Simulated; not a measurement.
# Worked example: self-consistent single point of a (101) slab of Y (cut from a parent of space group no. 194; 8 atoms in the cell) in the unnamed code

Level of theory: PBEsol, PAW files made with PBE (plane waves; the unnamed code).

The input file:

Unnamed-code input:
```yaml
crystal:
  lattice:
    - [3.64257000, 0.00000000, 0.00000000]
    - [-1.82128500, 6.67201300, 0.00000000]
    - [0.00000000, 0.00000000, 26.65550000]
  atoms:
    - { symbol: Y, position_ang: [2.73662459, 1.08366168, 8.00022184] }
    - { symbol: Y, position_ang: [0.90564489, 3.18380454, 10.34971757] }
    - { symbol: Y, position_ang: [-0.91452730, 6.27007092, 10.77300691] }
    - { symbol: Y, position_ang: [2.70065604, 1.64533175, 13.11469259] }
    - { symbol: Y, position_ang: [0.95095846, 4.77948317, 13.54299316] }
    - { symbol: Y, position_ang: [0.92883714, 0.18578887, 15.88641145] }
    - { symbol: Y, position_ang: [2.75404519, 3.24996422, 16.33185151] }
    - { symbol: Y, position_ang: [0.86546735, 5.34408225, 18.62307832] }
kpoints:
  mp_grid: { grid: [6, 3, 1] }
hamiltonian:
  xc: pbesol
  pseudopotentials: { paw: { folder: ./paw }, kind: paw }
scf:
  occupations: { method: methfessel_paxton, width: 0.0147 Ry }
output:
  forces: true
  eigenvalues: true
  stress: true
```

Log, with long lists cut:

```
WARN basis.ecutwfc = 420 eV, the default
WARN dft: RAYON_NUM_THREADS=1 ignored (pool sized by the plan → 1); use --threads N
Pseudopotentials: kind: paw
Pseudopotential: Y, paw, valence charge 11
Crystal: 8 atoms, lattice volume = 647.816 Å³
Basis set: ecut = 420 eV, 12641 PW (Γ), exchange–correlation on 50×96×360 points (8 copies of the dense FFT grid, shifted against one another)
Bands: 53, of which v1, the nominal top of the filled ones, is band 44 counted from 1 (43 counted from 0)
Symmetry: 1 space group operations
Space group: P1 (ITA 1), of the structure as read, at distance tolerance 8.7e-5 Å
k-points: 10 of 18 (time reversal used)
PAW frozen core: Y, regenerated for the run's functional, and the local potential with it
Initial density: superposition of atomic densities (neutral atoms: chi_scale 0, normalization atom)
Initial wavefunctions: pseudopotential atomic-orbital guess
Eigensolver: davidson
Functional: x = pbesol(κ = 0.804, μ = 0.12345679012345678), c = pbesol(β = 0.046)
SCF iter   1: F=—  HF=-30361.019738 eV  |F-HF|=—  |Δ(HF+E_count)|=         —  Δρ=2.03e-2  dr2=7.91e1  ethr=3.10e-3  ⟨swp⟩=8.7  Hψ=2343  notcnv=0
all-band conjugate gradients solve this SCF's bands
preconditioner: auto → LDOS
SCF iter   2: F=—  HF=-30359.426594 eV  |F-HF|=—  |Δ(HF+E_count)|=    1.59e0  S|Δr|=    0.00e0  Δρ=2.79e-2  dr2=1.45e2  ethr=3.10e-3  ⟨swp⟩=9.0  Hψ=2689  notcnv=0  defer=2
SCF iter   3: F=—  HF=-30356.073390 eV  |F-HF|=—  |Δ(HF+E_count)|=    3.35e0  S|Δr|=    0.00e0  Δρ=5.27e-3  dr2=2.87e-1  ethr=3.10e-3  ⟨swp⟩=6.7  Hψ=1505  notcnv=0  defer=4
SCF iter   4: F=—  HF=-30356.062124 eV  |F-HF|=—  |Δ(HF+E_count)|=   1.13e-2  S|Δr|=    0.00e0  Δρ=2.33e-3  dr2=1.93e-1  ethr=3.27e-4  ⟨swp⟩=2.9  Hψ=1102  notcnv=0
SCF iter   5: F=—  HF=-30356.065188 eV  |F-HF|=—  |Δ(HF+E_count)|=   3.06e-3  S|Δr|=    0.00e0  Δρ=1.41e-3  dr2=1.83e-1  ethr=2.19e-4  ⟨swp⟩=2.0  Hψ=624  notcnv=0
SCF iter   6: F=—  HF=-30356.062663 eV  |F-HF|=—  |Δ(HF+E_count)|=   2.53e-3  S|Δr|=    0.00e0  Δρ=8.24e-4  dr2=1.05e-1  ethr=2.08e-4  ⟨swp⟩=1.0  Hψ=530  notcnv=0
SCF iter   7: F=—  HF=-30356.059853 eV  |F-HF|=—  |Δ(HF+E_count)|=   2.81e-3  S|Δr|=    0.00e0  Δρ=3.06e-4  dr2=1.20e-2  ethr=1.19e-4  ⟨swp⟩=1.0  Hψ=530  notcnv=0
SCF iter   8: F=—  HF=-30356.059567 eV  |F-HF|=—  |Δ(HF+E_count)|=   2.86e-4  S|Δr|=    0.00e0  Δρ=1.49e-4  dr2=1.59e-3  ethr=1.37e-5  ⟨swp⟩=1.5  Hψ=535  notcnv=0
SCF iter   9: F=—  HF=-30356.059625 eV  |F-HF|=—  |Δ(HF+E_count)|=   5.82e-5  S|Δr|=    0.00e0  Δρ=5.03e-5  dr2=5.38e-5  ethr=1.81e-6  ⟨swp⟩=3.0  Hψ=690  notcnv=0
SCF iter  10: F=—  HF=-30356.059607 eV  |F-HF|=—  |Δ(HF+E_count)|=   1.81e-5  S|Δr|=    0.00e0  Δρ=1.73e-5  dr2=6.28e-6  ethr=6.11e-8  ⟨swp⟩=3.3  Hψ=920  notcnv=0
SCF iter  11: F=—  HF=-30356.059608 eV  |F-HF|=—  |Δ(HF+E_count)|=   7.33e-7  S|Δr|=    0.00e0  Δρ=5.28e-6  dr2=6.01e-7  ethr=7.14e-9  ⟨swp⟩=2.9  Hψ=814  notcnv=0
SCF iter  12: F=-30356.059608 eV  HF=-30356.059608 eV  |F-HF|=3.97e-8  |Δ(HF+E_count)|=   9.61e-8  S|Δr|=    0.00e0  Δρ=2.14e-6  dr2=7.17e-8  ethr=1.14e-10  ⟨swp⟩=21.4  Hψ=2999  notcnv=0
SCF 1 converged in 12 iterations: F = -30356.059608 eV  dr2 = 7.17e-8
SCF converged after 12 iterations
Stability not checked (fill_not_monotonic)
Free energy (F): -30356.059608 eV
Harris-Foulkes:  -30356.059608 eV  (|F-HF|=3.97e-8)
Internal energy: -30356.043402 eV  (E = F + TS)
E sigma→0 (E₀):  -30356.055556 eV
Entropy (-TS):   -0.016206 eV (-2.026 meV/atom)
Fermi energy:    2.113047 eV
Step filling:    the computed levels leave a gap of 0.0061 eV = 0.0 smearing widths
--- Per-component energies (eV) ---
  E_band       = -1628.178400
  E_kinetic    = 2505.031987
  E_local      = -46768.927076  (includes V_loc(G=0)·N_el)
  E_nonlocal   = 229.077895
  E_hartree    = 22171.730874
  E_xc         = -1403.740490
  E_vxc        = -1620.490882  (∫ρ·V_xc dr)
  E_paw        = -22110.292076  (= ΣΔE_a)
  E_vpaw       = -316.331100  (= ΣTr[D̂ρ^β])
  E_aug_tail   = 0.000183  (compensation charges beyond the density's cutoff)
  E_ewald      = 15019.885115
  E_core_change = 1.190187  (= ΣΔE_core)
  E_smearing   = -0.016206  (= −TS)
  E_closure    = 0.000000  (closes the sum)
  Σ components = -30356.059608   (vs F -30356.059608, Δ=0.00e0)
--- Forces (eV/Å), atoms counted from 1 ---
  atom   1  Y     -0.01253838    -0.05983934     0.77666410
  atom   2  Y     -0.00533718    -0.24057837    -0.10568738
  atom   3  Y      0.00811164     0.37422549    -0.11835608
  atom   4  Y      0.10158323     0.10792149    -0.15783616
  atom   5  Y     -0.08722051    -0.08926031     0.18220903
  atom   6  Y     -0.05129868    -0.42768568     0.09541003
  atom   7  Y     -0.04148075     0.24710054     0.03630870
  atom   8  Y      0.08818167     0.08812303    -0.70871598
  max |Σ_I F_I| component: 6.87e-6 eV/Å
--- Stress (GPa, compression-positive) ---
       -1.441400       0.005494       0.057524
        0.005494      -2.320485       0.037549
        0.057524       0.037549      -1.693494
  P = ⅓ Tr σ = -1.8185 GPa (-18.185 kbar)
  The stress holds the Pulay correction. Without it, at fixed plane waves, as pw.x and ABINIT print it: P = -1.8199 GPa
--- Band table (eV; the first three rows and the last of 10) ---
  k-point 0: bands = ["-41.5960", "-41.5550", "-40.7074", "-40.6882", "-40.5249", "-40.5186", "-40.4695", "-40.4387", "-21.6348", "-21.6226", "-21.5958", "-21.5870", "-21.3305", "-21.2955", "-20.8204", "-20.8037", "-20.7737", "-20.7536", "-20.6597", [...]
  k-point 1: bands = ["-41.5960", "-41.5550", "-40.7066", "-40.6873", "-40.5251", "-40.5194", "-40.4674", "-40.4416", "-21.6348", "-21.6221", "-21.5954", "-21.5869", "-21.3305", "-21.2955", "-20.7912", "-20.7528", "-20.7377", "-20.7096", "-20.6301", [...]
  k-point 2: bands = ["-41.5918", "-41.5508", "-40.7027", "-40.6834", "-40.5193", "-40.5145", "-40.4656", "-40.4355", "-21.6278", "-21.6147", "-21.5880", "-21.5795", "-21.3945", "-21.3601", "-20.7983", "-20.7831", "-20.7576", "-20.7422", "-20.6620", [...]
  k-point 9: bands = ["-41.5791", "-41.5380", "-40.6885", "-40.6691", "-40.5029", "-40.5015", "-40.4522", "-40.4275", "-21.6074", "-21.5922", "-21.5790", "-21.5662", "-21.5577", "-21.5458", "-20.8549", "-20.8355", "-20.7666", "-20.7509", "-20.7419", [...]
```

The run converged in 12 iterations.

The starting cell comes from a database of computed structures (which also holds hypothetical and non-ambient phases and stackings), without a prior relaxation at this level. The slab is cut from that crystal, and its faces are unrelaxed. Its atoms were displaced at random.
